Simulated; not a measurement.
# Short convergence ladders for a (110) slab of GaAs (cut from a parent of space group no. 216; 8 atoms in the cell)

```
GaAs
1.0
    5.67825     0.00000     0.00000
    0.00000     4.01513     0.00000
    0.00000     0.00000    20.02272
As Ga
4 4
Direct
  0.25000   0.25000   0.34960
  0.75000   0.75000   0.44987
  0.25000   0.25000   0.55014
  0.75000   0.75000   0.65040
  0.00000   0.25000   0.44987
  0.50000   0.75000   0.34960
  0.00000   0.25000   0.65040
  0.50000   0.75000   0.55014
```

Base method: PBEsol, PAW files made with PBE (plane waves).

Base settings: basis.ecutwfc = 30.9 Ry; kpoints.mp_grid.grid = 3 5 1; hamiltonian.xc = pbesol; hamiltonian.pseudopotentials = {kind: paw} (the program's default PAW files); scf.occupations.method = fermi_dirac; scf.occupations.width = 0.0015 Ry.

The count of work is k-points × plane waves × bands × iterations; it is no time. Core times come from one kind of shared machine, to one figure; runs under 30 s give none.

**The vacuum**

The mesh stays at the base's, so the ladder's end is converged at best in this setting alone.

Only quantities that move along the ladder and can be compared are tabulated.

```tsv
vacuum between outermost atoms (Å)	free energy less the last step's (meV/atom)	largest difference of a force vector from the last step's (eV/Å)	gap on the mesh (eV)	count of work / last
3.0	-79.53	1.492	0.189	0.27
4.0	-0.91	0.248	0.330	0.31
5.0	2.29	0.073	0.451	0.34
6.0	0.43	0.022	0.522	0.40
7.0	-0.03	0.007	0.554	0.43
8.0	-0.05	0.002	0.566	0.39
10.0	-0.01	0.000	0.571	0.44
12.0	0.00	0.000	0.572	0.50
14.0	0.00	0.000	0.572	0.56
17.0	0.00	0.000	0.572	0.64
20.0	0.00	0.000	0.572	0.72
25.0	0.00	0.000	0.572	0.86
30.0	0.00	0.000	0.572	1.0
```

Smallest vacuum between outermost atoms (Å) that holds the free energy within 2 meV/atom of the last step, with all finer ones: 6.0, at 0.40 of the last step's count of work; the step before is off by 2.3 meV/atom.

Smallest vacuum between outermost atoms (Å) that holds the forces within 0.02 eV/Å of the last step, with all finer ones: 7.0, at 0.43 of the last step's count of work; the step before is off by 0.022 eV/Å.

Smallest vacuum between outermost atoms (Å) that holds the gap on the mesh within 0.01 eV of the last step, with all finer ones: 8.0, at 0.39 of the last step's count of work; the step before is off by 0.018 eV.

**The plane-wave cutoff**

The mesh stays at the base's, so the ladder's end is converged at best in this setting alone.

Only quantities that move along the ladder and can be compared are tabulated.

| basis.ecutwfc | free energy less the last step's (meV/atom) | largest difference of a force vector from the last step's (eV/Å) | count of work / last |
|---|---|---|---|
| 15.4 Ry | 4149.89 | 0.050 | 0.12 |
| 18.4 Ry | 797.67 | 0.044 | 0.16 |
| 21.7 Ry | 92.17 | 0.004 | 0.21 |
| 26.1 Ry | 3.67 | 0.003 | 0.27 |
| 30.9 Ry | 0.94 | 0.000 | 0.36 |
| 37.1 Ry | 0.19 | 0.000 | 0.46 |
| 46.3 Ry | 0.05 | 0.000 | 0.65 |
| 61.7 Ry | 0.00 | 0.000 | 1.0 |

Coarsest basis.ecutwfc that holds the free energy within 2 meV/atom of the last step, with all finer ones: 30.9 Ry, at 0.36 of the last step's count of work; the step before is off by 3.7 meV/atom.

Coarsest basis.ecutwfc that holds the forces within 0.005 eV/Å of the last step, with all finer ones: 21.7 Ry, at 0.21 of the last step's count of work; the step before is off by 0.044 eV/Å.

**The depth of the relaxed slab**

On a (110) slab of GaAs (cut from a parent of space group no. 216; 4 atoms in the cell), and deeper slabs.

In this ladder: relax = atoms; relax.f_tol = 0.02 eV/Å.

Surface energy = (E_slab − N e_bulk)/2A, with e_bulk from the bulk crystal on its finest mesh (256 k-points); errors per atom of slab and bulk, whose meshes differ, grow with N.

The mesh stays at the base's, so the ladder's end is converged at best in this setting alone.

Only quantities that move along the ladder and can be compared are tabulated.

| atoms | surface energy (J/m²) | gap on the mesh (eV) | relaxation steps | core time / last (rough) |
|---|---|---|---|---|
| 4 | 0.571 | 1.544 | 6 | – |
| 12 | 0.719 | 0.920 | 6 | 0.4 |
| 16 | 0.729 | 0.873 | 5 | 0.6 |
| 20 | 0.738 | 0.790 | 6 | 1 |

Smallest size that holds the gap on the mesh within 0.1 eV: not settled: the last two steps still differ by 0.083 eV, over half the tolerance, so the ladder does not show it.

Smallest size that holds the surface energy within 0.1 J/m² of the last step, with all finer ones: 12, at about 0.4 of the last step's time; the step before is off by 0.17 J/m².

On the base run: the starting cell has typed, rounded lattice constants, without a prior relaxation at this level. The slab is cut from that crystal, and its faces are unrelaxed. Its lattice was rescaled by up to half a per cent. Spin polarisation is off, though cut faces can carry moments; a gap of a slab can lie between surface states. In the base run, forces exceed 1 eV/Å. Another mesh or the band path of this cell gives a smaller gap, so this value is not converged in the mesh.

Left out of this page: 1 run of the series outside the window shown, repeating another row's setting, or not comparable.

Keys are those of the program.
